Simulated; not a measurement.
The starting structures come from a database of crystals and need not be the phases stable at ambient conditions.

 Where the default PAW files enter, the runs use the earlier of the program's two default sets.

By LDA and PBEsol, the system below comes out a metal.

Input:

```xyz
8
Lattice="4.5037 0.0000 0.0000 0.0000 4.5037 0.0000 0.0000 0.0000 4.5037" Properties=species:S:1:pos:R:3 pbc="T T T"
Si     1.5620     3.8139     1.5620
Si     0.6898     0.6898     3.8139
Si     3.8139     2.9417     2.9417
Si     2.9417     1.5620     0.6898
Ni     2.9251     0.6733     2.9251
Ni     3.8304     3.8304     0.6733
Ni     0.6733     1.5785     1.5785
Ni     1.5785     2.9251     3.8304
```

Space group of this cell: P2_13. The cell is taken as given; by PBEsol its mean pressure is -4.6 GPa.

The current runs along the normal of the first two printed vectors, the (001) plane. All runs by the program, plane waves and PAW, without spin-orbit coupling; the base is PBEsol. G/A is the ballistic (Sharvin) conductance per area, averaged about the Fermi level. LDA and PBEsol agree on it in the same cell (0.334 and 0.335); their entries differ only by rounding.

```json
[
 {"run": "base", "mean pressure (GPa)": "-4.6", "G/A, both spins (10¹⁵ S/m²)": "0.34"},
 {"run": "all lengths scaled by 0.98", "mean pressure (GPa)": "8.0", "G/A, both spins (10¹⁵ S/m²)": "0.34"},
 {"run": "lda in place of pbesol", "mean pressure (GPa)": "-9.4", "G/A, both spins (10¹⁵ S/m²)": "0.33"},
 {"run": "lengths across the current scaled by 1.02, ions clamped", "mean pressure (GPa)": "-10.9", "G/A, both spins (10¹⁵ S/m²)": "[?]"},
 {"run": "lengths along the current scaled by 0.97, ions clamped", "mean pressure (GPa)": "1.5", "G/A, both spins (10¹⁵ S/m²)": "0.34"}
]
```

Task: One entry is withheld; supply it.

Result: 
- lengths across the current scaled by 1.02, ions clamped, G/A, both spins (10¹⁵ S/m²): 0.32
